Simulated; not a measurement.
A structure of In-slab on MoSe2 (a run towards one local minimum of the spacing) (MoSe2 trigonal-prismatic (1H); facing atoms over hollows or bridges; layers strained to one cell) off equilibrium:

```xyz
7
Lattice="3.2823 0.0000 0.0000 -1.6411 2.8425 0.0000 0.0000 0.0000 32.3810" Properties=species:S:1:pos:R:3 pbc="T T T"
Se     1.6411     0.9475     9.0000
Mo     0.0000     1.8950    10.6700
Se     1.6411     0.9475    12.3400
In     0.0000     0.0000    15.2400
In     1.6411     0.9475    17.9535
In     0.0000     1.8950    20.6671
In     0.0000     0.0000    23.3806
```

Level of theory: PBE+D3(BJ) (plane waves to 420 eV, PAW). No spin–orbit coupling; the runs are not spin-polarised. Its k-point mesh 15×15×1, Fermi–Dirac width 0.05 eV. A dipole correction is on.

### Question
What forces act on the atoms (eV/Å, in the order given)?

### Answer
```tsv
atom	Fx	Fy	Fz
Se1	0.000	0.000	-0.102
Mo2	0.000	0.000	-0.093
Se3	0.000	0.000	0.184
In4	0.000	0.000	-0.019
In5	0.000	0.000	0.159
In6	0.000	0.000	-0.153
In7	0.000	0.000	0.025
```
